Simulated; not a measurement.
Seebeck coefficient (μV/K, mean over directions) of n-type BeSe (F-43m) against carrier density, r2SCAN with spin-orbit coupling, rigid bands run with an electronic-structure code. Computed gap 2.98 eV; densities at which minority carriers matter at this gap, or further valleys turn the trend, are left out. Conductivity mass 0.36 mₑ (harmonic mean over directions), N_c = 1.9e19 cm⁻³ at 300 K.

```json
[
 {"electron density": "1e16 cm⁻³", "300 K": "-864", "500 K": "-931"},
 {"electron density": "1e17 cm⁻³", "300 K": "-666", "500 K": "-733"},
 {"electron density": "1e18 cm⁻³", "300 K": "-468", "500 K": "-534"},
 {"electron density": "3e18 cm⁻³", "300 K": "-374", "500 K": "-440"},
 {"electron density": "1e19 cm⁻³", "300 K": "-273", "500 K": "-338"},
 {"electron density": "3e19 cm⁻³", "300 K": "-186", "500 K": "-247"},
 {"electron density": "1e20 cm⁻³", "300 K": "-105", "500 K": "-155"},
 {"electron density": "3e20 cm⁻³", "300 K": "[?]", "500 K": "[?]"},
 {"electron density": "1e21 cm⁻³", "300 K": "-26", "500 K": "-44"}
]
```

Question: Fill in the missing entries.

Answer: 
- 3e20 cm⁻³, 300 K: -55
- 3e20 cm⁻³, 500 K: -89

Rigid bands with a gap fixed in temperature, one relaxation time for all states, no polarons or phonon drag, and whether or not such doping can be reached.
